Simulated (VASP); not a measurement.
# ZnF2: energy against strain

ZnF2 (rutile, P4_2/mnm, 12.246 Å³/atom and stress up to 0.23 GPa in the relaxed cell, c along z) under a strain ε along c (axis z), the other axes held. PBE in VASP (plane waves, PAW), 600 eV, 8×8×10 Γ-centred mesh, Gaussian smearing 0.05 eV; ions are relaxed, or left where forces stay under 0.02 eV/Å, within the symmetry of each cell. Against the start cell, which lies near the measured one, the relaxed cell differs by 6.3 % in volume and 1.8 % in c; the values below rest on it.

Here s stands for strain and y for E less E0.

| strain (%) | E less E0 (meV/atom) |
|---|---|
| -1.50 | 1.88 |
| -1.00 | 0.89 |
| 0.00 | 0.00 |
| 0.50 | 0.08 |
| 1.00 | 0.49 |
| 1.50 | 1.22 |
| 3.00 | ? |

Question: Using a parabola, estimate the missing y at s = 3.00 from the other rows, showing the fit.

Answer: Least squares gives y = 0.006 - 0.2131·s + 0.6861·s². Residuals (row less fit): 0.011, -0.015, -0.006, 0.009, 0.011, -0.010; standard error 0.015 (degrees of freedom: 3). Twice the quadratic coefficient over the volume, 2 × 0.6861 meV × 10⁴ × 0.1602 / 12.246 Å³, is the elastic constant C33 = 180 ± 2 GPa (± standard error of the fit, which holds the terms cut off). At the withheld row, y = 0.006 - 0.2131 × 3.0 + 0.6861 × 3.0² = 5.542 meV/atom. The calculation gives 5.31 meV/atom, 0.232 meV/atom below the prediction (4.4 % of the range of y in the table). The row lies outside the fitted rows, so this is an extrapolation. From the scatter of the fitted rows alone, a prediction at this place has a standard error of 0.062 meV/atom, so the miss is 3.7 times that.

A polynomial of degree 3 through the 11 other runs of the series gives 5.30 there, so most of the miss is curvature that the fit leaves out. Rows are the converged runs of the series near zero and its far end, less any whose ions stayed unrelaxed beside relaxed ones; series whose fitted rows scatter by over a few per cent of the range, as at a crossing or softening among them, aren't shown in this form. Most that stay on the fit to the last digits aren't either.
